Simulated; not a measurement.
A (6,0) gold nanotube, off equilibrium:

```xyz
12
Lattice="16.5000 0.0000 0.0000 0.0000 16.5000 0.0000 0.0000 0.0000 4.7458" Properties=species:S:1:pos:R:3 pbc="T T T"
Au    10.5160     9.5583     2.3729
Au    10.8665     8.2500     0.0000
Au     8.2500    10.8665     2.3729
Au     9.5583    10.5160     0.0000
Au     5.9840     9.5583     2.3729
Au     6.9417    10.5160     0.0000
Au     5.9840     6.9417     2.3729
Au     5.6335     8.2500     0.0000
Au     8.2500     5.6335     2.3729
Au     6.9417     5.9840     0.0000
Au    10.5160     6.9417     2.3729
Au     9.5583     5.9840     0.0000
```

Method: PBE (plane waves to 420 eV, PAW). Mesh 1×1×14. No spin polarisation. Isolated but for its images some 11 Å away. A hypothetical model, rolled from the flat sheet. Values not marked SOC lack spin–orbit coupling. Fermi–Dirac width 0.05 eV.

What forces act on the atoms (eV/Å, in the order given)?


```csv
atom,Fx,Fy,Fz
Au1,0.883,0.510,0.000
Au2,1.019,0.000,0.000
Au3,0.000,1.019,0.000
Au4,0.510,0.883,0.000
Au5,-0.883,0.510,0.000
Au6,-0.510,0.883,0.000
Au7,-0.883,-0.510,0.000
Au8,-1.019,0.000,0.000
Au9,0.000,-1.019,0.000
Au10,-0.510,-0.883,0.000
Au11,0.883,-0.510,0.000
Au12,0.510,-0.883,0.000
```
